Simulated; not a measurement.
Results of PBEsol (PAW) for CsCl-type SrTe (model structure).

Settings: plane-wave cutoff 500 eV, 10×10×10 k mesh, Fermi–Dirac smearing 0.05 eV, scalar-relativistic PAW data made under PBE.

Cell (relaxed at this level):

SrTe is taken in the cubic space group Pm-3m (No. 221), the CsCl type structure, Pearson symbol cP2. Conventional cell: a = b = c = 4.014 Å, α = β = γ = 90.00°. Sr on 1a has 8 Te at 3.476 Å (cubic). Te on 1b is coordinated by 8 Sr at 3.476 Å (cubic). (Neighbours: up to the widest gap in distance over summed covalent radii, below 1.35, at either atom; cation-cation and far metal-metal contacts left out.)

Q: What does this level give for the band gap?

A: 
* **band gap**: 0.31 eV (on the SCF k mesh)

Note: the relaxation could raise the start's symmetry but not lower it, so the cell can be a saddle point.

Spin–orbit coupling is not included; with these elements it can move the gap by several tenths of an eV or more.

Static lattice: no zero-point or thermal effects.

Cost on a shared machine: around 24 core-seconds (rough).

A model structure was made by putting elements into a prototype or built by hand; it is no filed structure, need not be a known phase, and can be a saddle point held by its symmetry.
